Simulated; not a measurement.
Base system: GaSe in the beta-GaS type structure (space group P6_3/mmc, No. 194; a = 3.754 Å, c = 16.118 Å; layered, stacked along the Cartesian z axis). Axes: x lies along a and z along c of the hexagonal cell.

Structures relaxed with r2SCAN+rVV10 (PAW, spin-orbit coupling left out).

Base:

Simulated powder pattern, Cu Kα, λ = 1.54184 Å (kinematic, ideal powder, no thermal factors, no anomalous dispersion; the 14 strongest lines at most, above 2 %, up to 2θ = 90°):

| 2θ (°) | I/Imax (%) | hkl |
|---|---|---|
| 10.98 | 16 | (002) |
| 22.06 | 67 | (004) |
| 27.44 | 82 | (100) |
| 32.18 | 100 | (103) |
| 35.48 | 29 | (104) |
| 39.36 | 17 | (105) |
| 48.45 | 97 | (107) |
| 48.51 | 67 | (110) |
| 53.89 | 34 | (114) |
| 56.63 | 10 | (200) |
| 59.41 | 17 | (203) |
| 70.50 | 12 | (1 0 11) |
| 70.98 | 30 | (207) |
| 80.13 | 14 | (213) |

After one change:

Simulated powder pattern, Cu Kα, λ = 1.54184 Å (kinematic, ideal powder, no thermal factors, no anomalous dispersion; the 14 strongest lines at most, above 2 %, up to 2θ = 90°):

```tsv
2θ (°)	I/Imax (%)
10.86	17
21.82	65
28.02	77
32.60	100
35.79	27
39.57	16
48.44	97
49.58	63
54.78	31
57.92	9.7
60.60	16
70.05	11
71.83	29
82.00	14
```

Name the change that was made.
A) isotropic strain +1.96 %
B) uniaxial strain ε_xx = −1.60 %
C) isotropic strain +2.81 %
D) biaxial strain −2.04 %, plane normal [001], relaxed out of plane

D, biaxial strain −2.04 %, plane normal [001], relaxed out of plane. Its volume per atom is 23.85 Å³ against 24.58 Å³, and its space group is P6_3/mmc (No. 194).

No phonon test of stability was made.
